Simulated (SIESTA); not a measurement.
**Relaxation of cell and atoms of HgTe (F-43m, 2 atoms in the cell) at several settings**

```
HgTe
1.0
    0.00000     3.25149     3.25149
    3.25149     0.00000     3.25149
    3.25149     3.25149     0.00000
Hg Te
1 1
Direct
  0.00000   0.00000   0.00000
  0.25000   0.25000   0.25000
```

Base: SIESTA with LDA PW92, numerical atomic orbitals DZP, PseudoDojo LDA standard norm-conserving potentials (rewritten from UPF to PSML). Its settings: XC.functional = LDA; XC.authors = PW92; potentials = PseudoDojo LDA standard; PAO.BasisSize = DZP; PAO.EnergyShift = 0.01 Ry; MeshCutoff = 350 Ry; kgrid.MonkhorstPack = 6 6 6; OccupationFunction = MP; OccupationMPOrder = 0; ElectronicTemperature = 1578.21 K; MaxSCFIterations = 150; SCF.Mixer.Method = Broyden; SCF.Mixer.Weight = 0.25; SCF.Mixer.History = 8; SCF.DM.Tolerance = 1.0E-05. Starting volume 34.38 Å³ per atom.

Each line gives the change from the base single point and the result:

- MD.TypeOfRun: default → FIRE; MD.Steps: default → 40; MD.MaxForceTol: default → 0.02 eV/Ang; MD.VariableCell: default → true; MD.MaxStressTol: default → 0.05 GPa; Target.Pressure: default → 10 GPa: pressure 9.96 GPa; final cell a = b = c = 4.318 Å, α = β = γ = 60.00°; final volume per atom 28.46 Å³; relaxation steps 25; free energy against the base single point 46.5 meV/atom. The cell stays zinc-blende here by its symmetry, while real HgTe changes to denser phases well below this pressure.
- MeshCutoff: 350 Ry → 490 Ry; MD.TypeOfRun: default → FIRE; MD.Steps: default → 40; MD.MaxForceTol: default → 0.02 eV/Ang; MD.VariableCell: default → true; MD.MaxStressTol: default → 0.05 GPa: pressure -0.02 GPa; final cell a = 4.476 Å, b = 4.476 Å, c = 4.476 Å, α = 60.00°, β = 60.00°, γ = 60.00°; final volume per atom 31.71 Å³; relaxation steps 7; free energy against the base single point -43.4 meV/atom.
- MD.TypeOfRun: default → FIRE; MD.Steps: default → 40; MD.MaxForceTol: default → 0.02 eV/Ang; MD.VariableCell: default → true; MD.MaxStressTol: default → 0.05 GPa: pressure 0.05 GPa; final cell a = b = c = 4.4750 Å, α = β = γ = 60.00°; final volume per atom 31.68 Å³; relaxation steps 13; free energy against the base single point -43.7 meV/atom.

The starting cell comes from a database of computed structures (which also holds hypothetical and non-ambient phases and stackings), without a prior relaxation at this level. Its lattice was rescaled by a random factor within 2.5 % of one. Values carry the incompleteness of an atom-centred basis.
